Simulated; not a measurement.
# Cu3N under a change: pressure 4.5 GPa

The reference is Cu3N (space group Pm-3m, No. 221; a = 3.787 Å).

The change: a hydrostatic pressure of 4.5 GPa.

Computed with r2SCAN/PAW, no spin-orbit coupling. Γ-centred 9×9×9 mesh, Fermi–Dirac width 0.05 eV.

```tsv
quantity	base	changed	shift
density	6.26 g/cm³	6.46 g/cm³	+0.206 g/cm³
lattice parameter a	3.787 Å	3.747 Å	-0.0406 Å
shortest interatomic distance	1.894 Å	1.873 Å	-0.0203 Å
enthalpy H = E + PV relative to the base's energy	–	+0.38 eV/atom	–
band gap (uncertain: the Fermi level lies in a band; the changed cell)	0.23 eV	0.12 eV	-0.11 eV
```

Load acts through the strain it causes; cell and atoms are relaxed under it. No phonon test of stability was made. The final runs are not spin-polarised. The zero or small gap of Cu3N can change with the level of theory.
